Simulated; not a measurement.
Structures of equal composition on the (111) surface of fcc Rh: a layer of Sn in place of the second plane; a layer of Sn in place of the third plane. The slabs share one bottom face, and each structure is named by its start. These are constructed structures in small cells; real faces may alloy, dewet or reconstruct in larger ones, and not all known structures of the face are among them. Slabs of about 11 Å, Fermi-Dirac smearing of 0.1 eV. Bottom of the slabs: a bare face, its two planes held. Relaxed from the named starts with such symmetry as they have, on meshes of like density; energies extrapolated to zero smearing; spin only where a row says so; no spin-orbit coupling, no U. Brackets mark spin-polarised runs, whose order is one that fits the cell.

The numbers are results of PBE (plane waves to 420 eV, PAW), not measurements.

**Question.** Put the candidates in order of energy per 1x1 cell, lowest first, for PBE.

**Answer.** a layer of Sn in place of the second plane (0.000 eV), a layer of Sn in place of the third plane (0.205 eV)
